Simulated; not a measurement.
Band offsets of SrSnO3 less SrTiO3 at a (001) junction, both in the cubic perovskite type (SrSnO3 held in this type, which need not be the stable form; untilted and non-polar, as the cell's symmetry holds it, where a distortion can lie lower) on the lattice of SrTiO3, plain interfaces, from a 4/4 superlattice relaxed at PBE. Every level ran on that geometry; hybrids on coarser meshes.

Methods: PBE (plane waves to 420 eV, PAW); HSE06 (plane waves to 420 eV, PAW); HSE06 with spin-orbit coupling (plane waves to 420 eV, PAW). Geometries and values that name no level are of the first. Values not marked SOC have no spin–orbit coupling; the runs are not spin-polarised. Its k-point mesh 6×6×1, Fermi–Dirac width 0.01 eV. HSE06 ran on meshes of its own (5×5×5, 4×4×1, 4×4×4); its edges and gaps are taken over the mesh and over extra points off it, mostly where PBE has its edges.

```
level                     valence offset (eV)  conduction offset (eV)  alignment
------------------------  -------------------  ----------------------  ---------
PBE                                     -0.19                       –          –
HSE06 edges, PBE line-up           (withheld)              (withheld)          –
HSE06                              (withheld)              (withheld)          –
HSE06+SOC                          (withheld)              (withheld)          –
```

Problem. Fill in the missing entries.

Solution. 
- HSE06 edges, PBE line-up, valence offset (eV): -0.38
- HSE06 edges, PBE line-up, conduction offset (eV): -0.15
- HSE06, valence offset (eV): -0.30
- HSE06, conduction offset (eV): -0.07
- HSE06+SOC, valence offset (eV): -0.31
- HSE06+SOC, conduction offset (eV): -0.05

Against the last row, PBE's valence offset differs by +0.12 eV (PBE less that row).
